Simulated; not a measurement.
A periodic cell of ZrC (rock salt) whose third vector is tilted, so that it holds one planar fault; atoms relaxed along the normal.

```
CELL_PARAMETERS angstrom
      4.70883     0.00000     0.00000
      0.00000     3.32965     0.00000
      0.00000     0.55494    16.64825
ATOMIC_POSITIONS crystal
  Zr 0.00000 0.84265 0.94412
  C  0.50000 0.84274 0.94359
  Zr 0.50000 0.49069 0.05588
  C  0.00000 0.49060 0.05641
  Zr 0.00000 0.97461 0.15233
  C  0.50000 0.97476 0.15142
  Zr 0.50000 0.45783 0.25303
  C  0.00000 0.45791 0.25253
  Zr 0.00000 0.94148 0.35115
  C  0.50000 0.94155 0.35071
  Zr 0.50000 0.42487 0.45080
  C  0.00000 0.42488 0.45072
  Zr 0.00000 0.90847 0.54920
  C  0.50000 0.90845 0.54928
  Zr 0.50000 0.39186 0.64885
  C  0.00000 0.39179 0.64929
  Zr 0.00000 0.87551 0.74697
  C  0.50000 0.87542 0.74747
  Zr 0.50000 0.35872 0.84767
  C  0.00000 0.35857 0.84858
```

k-points: Γ-centred 9×12×3 mesh; occupations: Fermi-Dirac, 0.10 eV; spin polarisation not allowed. Scalar-relativistic, no spin-orbit coupling.

**Question.** By how much is the crystal slipped, and what fault energy does PBE give against the unslipped cell?

**Answer.** On the {110} plane the upper crystal moved by 2/12 of 1/2<110>, a shift of (0.00, 0.55) Å; the fault energy is 865 mJ/m² at the held height of the stack.
